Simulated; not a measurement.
Consider a (111) superlattice of 4 double layers of AlSb and 5 of GaSb (both in the zinc blende type), in-plane lattice that of InP; the cell holds Al4Sb9Ga5.

The numbers are results of PBE (plane waves to 420 eV, PAW), not measurements. Scalar-relativistic, without spin–orbit coupling; with elements this heavy it can move edges by tenths of an eV. Its k-point mesh 9×9×1, Fermi–Dirac width 0.01 eV.

Predict its period and gap.


* **period**: 32.98 Å
* **in-plane lattice vector**: 4.214 Å
* **strain of bulk AlSb held on this lattice, in plane and along the normal**: -4.26 %, then +2.33 %
* **strain of bulk GaSb held on this lattice, in plane and along the normal**: -4.09 %, then +1.91 %
* **PBE gap of the superlattice over the mesh and listed points off it**: 0.29 eV
